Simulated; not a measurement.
Take ZrO2 in the fluorite structure (space group Fm-3m, No. 225; a = 5.0641 Å) as the base.

Levels (PAW): PBEsol (420 eV, without spin-orbit coupling); r2SCAN (500 eV, no SOC); HSE06 (420 eV, without spin-orbit coupling).

At the geometry relaxed with PBEsol, these levels gave the following band gaps, in shuffled order: (a) 3.93 eV, (b) 3.33 eV, (c) 5.03 eV.

Question: Match each gap to its level.

Answer: (a) r2SCAN; (b) PBEsol; (c) HSE06.

Single points use the geometry relaxed with PBEsol. HSE06 was sampled on its mesh, a few special points and the semilocal edge points, so its gap is an upper bound. No phonon test of stability was made. This is not the structure that ZrO2 has at room temperature and ambient pressure.
